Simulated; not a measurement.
## NaCl: response to strain

Base system: NaCl in the rock salt structure (space group Fm-3m, No. 225; a = 5.696 Å). Axes: x, y, z lie along the cube axes.

Strains are applied to the cell and any free atomic positions relax.

Computed with PBE/PAW, no spin-orbit coupling.

Candidates:
(a) uniaxial strain ε_zz = +1.50 %
(b) uniaxial strain ε_zz = −1.00 %
(c) uniaxial strain ε_zz = +0.50 %
(d) uniaxial strain ε_zz = −2.00 %

Base values:

```
Property    Value
--------  -------
Band gap  5.00 eV
```

### Question
Order them by band gap, lowest first.

### Answer
(a) uniaxial strain ε_zz = +1.50 % (4.93 eV), (c) uniaxial strain ε_zz = +0.50 % (4.98 eV), (b) uniaxial strain ε_zz = −1.00 % (5.03 eV), (d) uniaxial strain ε_zz = −2.00 % (5.07 eV)

Whether these cells are dynamically stable was not tested.
